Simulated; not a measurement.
# PBE against r2SCAN: AlAs, As → Sb

The parent structure is AlAs in the zinc blende structure (space group F-43m, No. 216; a = 5.7284 Å).

(Cell as relaxed with PBE.)

Levels (PAW): PBE (420 eV, no spin-orbit coupling); r2SCAN (500 eV, without spin-orbit coupling).

Each level relaxes its own structure.

```json
[
 {"base": "volume per atom", "PBE": "23.50 Å³", "r2SCAN": "22.88 Å³"},
 {"base": "lattice parameter a", "PBE": "5.728 Å", "r2SCAN": "5.678 Å"},
 {"base": "band gap", "PBE": "1.50 eV", "r2SCAN": "1.82 eV"}
]
```

The change: full substitution As → Sb, then cell and atoms are relaxed.

```tsv
quantity	PBE	r2SCAN
volume per atom	30.15 Å³	[?]
gap character	indirect, Γ → L	[?]
shift of the gap caused by the change	-0.27 eV	[?]
```

Q: What does r2SCAN give?

A: 
- volume per atom, r2SCAN: 29.47 Å³
- gap character, r2SCAN: indirect, Γ → Γ–X (85 % along)
- shift of the gap caused by the change, r2SCAN: -0.31 eV

PBE's volume per atom lies 0.688 Å³ above r2SCAN's (2.3 %); they disagree on the gap character; PBE's shift of the gap caused by the change lies 0.04 eV above r2SCAN's. Neither level is exact; r2SCAN is the comparison here, not a measurement.

Spin-orbit coupling, missing from the scalar runs, can matter with Sb. Stability against distortions was not tested.
